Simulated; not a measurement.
H-capped Si nanowire along [112], 10 atoms a period besides the caps

Levels: PBE (plane waves to 420 eV, PAW); r2SCAN (plane waves to 500 eV, PAW); HSE06 run with an electronic-structure code. Unmarked values and the geometry are of the first. Mesh 1×1×6. No spin polarisation. It repeats along c; a and b span vacuum. An idealised model, cut from the bulk lattice. Symmetry and one short period hold its shape; lower forms weren't sought. HSE06 ran on a 1×1×3 mesh and at PBE's edge points.

| Quantity | Value |
|---|---|
| period along the axis (24 atoms) | 6.878 Å |
| largest distance between nuclei across the axis | 7.20 Å |
| energy over the bulk Si and H2 molecule | +110 meV per atom other than the caps |
| PBE gap | 3.62 eV, indirect, from Γ to k = 0.302 × 2π/c |
| electron mass along the axis (PBE) | 0.64 mₑ |
| hole mass along the axis (PBE) | 0.65 mₑ |
| valence and conduction edges under the vacuum level (PBE) | 6.06 and 2.44 eV |
| r2SCAN gap at this geometry | 3.95 eV |
| HSE06 gap at this geometry | 4.46 eV |

```xyz
24
Lattice="18.5000 0.0000 0.0000 0.0000 18.5000 0.0000 0.0000 0.0000 6.8781" Properties=species:S:1:pos:R:3 pbc="T T T"
Si     6.8425     9.3274     3.5978
Si     7.9000     7.4093     4.4537
Si     8.3870     8.0058    -0.2082
Si     8.4227    11.0616     3.4099
Si     8.9676    11.6615     5.6320
Si     9.9908     6.7569     3.5978
Si     9.8760     9.8295    -0.0688
Si    10.3348    10.3914     2.1953
Si    11.3739     8.6520     3.4099
Si    11.8527     9.3060     5.6319
H      6.1149     9.0825     2.3154
H      5.8212     9.7338     4.6201
H      6.9497     6.2454     4.4771
H      7.1145     8.3572     0.4969
H      8.9858     6.8293     0.4969
H      7.7888    12.2472     2.7372
H      7.7157    12.1456     6.3015
H      9.9550    12.7900     5.6459
H      9.8964     5.9949     2.3155
H     10.5934     5.8376     4.6202
H     11.2861    11.5566     2.1750
H     12.6624     8.2682     2.7372
H     12.5775     8.1763     6.3015
H     12.7608    10.4992     5.6459
```
